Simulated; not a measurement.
Consider a hypothetical, non-molecular metallic form of Br made of flat, nearly square atomic nets, not the real solid of Br₂ molecules (space group I4/mmm, No. 139, at a tolerance of 0.01 Å; a = 2.839 Å, c = 14.776 Å).

Level of theory: r2SCAN+rVV10, no SOC.

Base values:

In-plane lattice parameter a: 283.9 pm
Shortest interatomic distance: 283.9 pm

It is then changed as follows: a free-standing slab of 2 layers (each a pair of flat nets; 4 atoms in all) is cut normal to the stacking axis, with 15 Å of vacuum and the in-plane cell relaxed.

Task: What happens to the excess energy per area of both faces, thickness between the outermost nuclei, layer's space group, in-plane lattice parameter a and shortest interatomic distance?

Result: The excess energy per area of both faces (slab less bulk energy over the cell's area: twice a surface energy) amounts to 0.2 J/m² (uncertain by up to 0.08 J/m²); the thickness between the outermost nuclei comes out as 10.86 Å; the layer's space group (with vacuum) is P4/mmm (No. 123) at the same tolerance; the in-plane lattice parameter a remains 283.9 pm; the shortest interatomic distance stays 283.9 pm.

Slab and bulk use different k-meshes, which limits the precision of the excess energy. The slab as cut from the bulk already had small forces and stress, so its relaxation left atoms and cell in place. Each relaxation kept the symmetry of its starting cell; stability was not tested. The base started from the black-phosphorus prototype (Cmce), not from molecular bromine, and relaxed to I4/mmm (within 0.01 Å) at this level.
